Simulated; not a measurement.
Substrate model: Si(100) 2x1 dimer surface, one row of 4 dimers, 5 layers, bottom layer H-capped and fixed, every top atom capped by H; cell 7.7 x 15.3 Å; one H replaced by OH; about 5 Å thick over the host's atoms, 24 atoms held; the lower dihydride is canted and the layers over it are shifted sideways by a few tenths of an Å, alike in all states. Computed with PBE-D3(BJ) (plane waves to 420 eV, PAW). k mesh 2 x 1 x 1. The slab states were run without spin polarisation. No spin-orbit coupling. Results hold for this slab, coverage and mesh. Energies are static: no zero-point or thermal part. Each state was relaxed from one prepared geometry.

End state of this step: H2O attacks the fragment of HfCl4 (once exchanged) and HCl forms. Atoms near the product:

| atom | x (Å) | y (Å) | z (Å) |
|---|---|---|---|
| Hf(a0) | 5.793 | 8.264 | 10.652 |
| Cl(a2) | 7.110 | 10.193 | 10.609 |
| Cl(a3) | 7.008 | 6.275 | 10.506 |
| Cl(a4) | 1.689 | 7.919 | 13.009 |
| O(b0) | 4.662 | 8.257 | 12.253 |
| H(b1) | 2.915 | 8.096 | 12.546 |
| H(b2) | 4.935 | 8.313 | 13.181 |

Q: What energy does it take to move HCl into the gas, one a cell, with the surface relaxed behind it, and what are its closest contacts before it leaves?

A: 0.23 eV. Its closest contacts to the rest of the cell: H(b1)...O(b0) 1.78 Å, H(b1)...H(b2) 2.13 Å, Cl(a4)...O(b0) 3.09 Å.
